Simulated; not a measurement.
## K2S: energy against volume

K2S (antifluorite, Fm-3m, 32.900 Å³/atom at rest, cube axes along x, y and z) under an equal strain ε along all three axes. PBEsol in a plane-wave DFT program (PAW, default set), 420 eV, 8×8×8 Γ-centred mesh, Fermi-Dirac smearing 0.05 eV; ions are relaxed within the symmetry of each cell.

Here V stands for volume and E for E less E0.

```
volume (Å³/atom)  E less E0 (meV/atom)  pressure (GPa)
----------------  --------------------  --------------
30.965                            8.01            1.40
31.441                            4.44            1.01
31.923                            1.95            0.65
32.409                            0.49            0.32
32.900                            0.00            0.01
33.396                            0.44           -0.28
33.897                            1.75           -0.55
34.403                            3.91           -0.81
34.913                            6.85           -1.04
35.950                               ?               ?
```

Taking the third-order Birch-Murnaghan form, a cubic in V^(-2/3) for E over the 9 complete rows: With u = V^(-2/3) - 0.0974, the rows have u = 0.0040112, 0.0029851, 0.0019720, 0.0009761, -0.0000051, -0.0009719, -0.0019244, -0.0028629, -0.0037858. Least squares gives E = 0.000 + 23.0·u + 487893·u² + 1027044·u³. Residuals (row less fit): 0.001, -0.004, -0.001, 0.002, 0.000, 0.002, -0.005, 0.001, 0.000; standard error 0.003 (degrees of freedom: 5). Its minimum lies at u = -0.0000236, so V0 = (0.0973764)^(-3/2) = 32.91. There d²E/du² = 975600 and d³E/du³ = 6162000, so B0 = (4/9) × 32.91^(-7/3) × 975600 × 0.160218 = 20.0 GPa (the last factor turns the table's units into GPa).

What does the fit predict for E at V = 35.950, and how far is the calculated value from it?

u = -0.0055948, so E = 0.000 + 23.0 × (-0.0055948) + 487893 × (-0.0055948)² + 1027044 × (-0.0055948)³ = 14.963 meV/atom. The calculation gives 14.96 meV/atom, which the fit meets to the printed digits. The row lies outside the fitted rows, so this is an extrapolation. The fitted rows scatter only by rounding.

Other structures, which can take over under pressure, weren't tried. Rows are the converged runs of the series near zero and its far end; series whose fitted rows scatter by over a few per cent of the range, as at a crossing or softening among them, aren't shown in this form.
